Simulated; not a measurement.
Consider CdTe in the zinc blende structure (space group F-43m, No. 216; a = 6.558 Å).

Structures relaxed with r2SCAN (PAW; 500 eV plane waves; no spin-orbit coupling).

Base:

Simulated powder pattern, Cu Kα1, λ = 1.54056 Å (kinematic, ideal powder, no thermal factors, no anomalous dispersion; the 10 strongest lines at most, above 2 %, up to 2θ = 90°):

```json
[
 {"2θ (°)": "23.48", "I/Imax (%)": "100", "hkl": "(111)"},
 {"2θ (°)": "38.81", "I/Imax (%)": "80", "hkl": "(220)"},
 {"2θ (°)": "45.86", "I/Imax (%)": "49", "hkl": "(311)"},
 {"2θ (°)": "56.05", "I/Imax (%)": "13", "hkl": "(400)"},
 {"2θ (°)": "61.60", "I/Imax (%)": "20", "hkl": "(331)"},
 {"2θ (°)": "70.26", "I/Imax (%)": "27", "hkl": "(422)"},
 {"2θ (°)": "75.23", "I/Imax (%)": "15", "hkl": "(511)"},
 {"2θ (°)": "83.28", "I/Imax (%)": "8.4", "hkl": "(440)"},
 {"2θ (°)": "88.04", "I/Imax (%)": "15", "hkl": "(531)"}
]
```

The change: a fraction x = 0.5 of the Cd sites is given to Pd, ordered in a cell of 8 atoms (starting symmetry I-42d) and fully relaxed.

Starting cell:

```yaml
crystal:
  lattice:
    - [0.00000, -6.28971, 0.00000]
    - [0.00000, 0.00000, -6.28971]
    - [6.28971, 3.14486, 3.14486]
  atoms:
    - { symbol: Te, position: [0.62500, 0.62500, 0.75000] }
    - { symbol: Te, position: [0.12500, 0.12500, 0.75000] }
    - { symbol: Te, position: [0.37500, 0.87500, 0.25000] }
    - { symbol: Te, position: [0.87500, 0.37500, 0.25000] }
    - { symbol: Pd, position: [0.00000, 0.00000, 0.00000] }
    - { symbol: Cd, position: [0.50000, 0.50000, 0.00000] }
    - { symbol: Cd, position: [0.75000, 0.25000, 0.50000] }
    - { symbol: Pd, position: [0.25000, 0.75000, 0.50000] }
```

Task: Where do the lines fall after the change?

Result: 
Simulated powder pattern, Cu Kα1, λ = 1.54056 Å (kinematic, ideal powder, no thermal factors, no anomalous dispersion; the 10 strongest lines at most, above 2 %, up to 2θ = 90°):

| 2θ (°) | I/Imax (%) | hkl |
|---|---|---|
| 24.52 | 100 | (112) |
| 40.53 | 24 | (220) |
| 40.60 | 51 | (204) |
| 47.94 | 29 | (312) |
| 48.07 | 16 | (116) |
| 58.66 | 7.2 | (400) |
| 64.64 | 11 | (316) |
| 73.78 | 14 | (424) |
| 73.92 | 7.9 | (228) |
| 79.05 | 5.4 | (512) |

The indices refer to each structure's own conventional cell; one index is shown for lines that coincide. The space group is now I-42d (No. 122).

Each cell is one ordered arrangement of few atoms, which overstates ordering effects compared with a random alloy. Stability against distortions was not tested. The final runs are not spin-polarised. CdPdTe2 has a high density of states at the Fermi level and may be magnetic at this level.
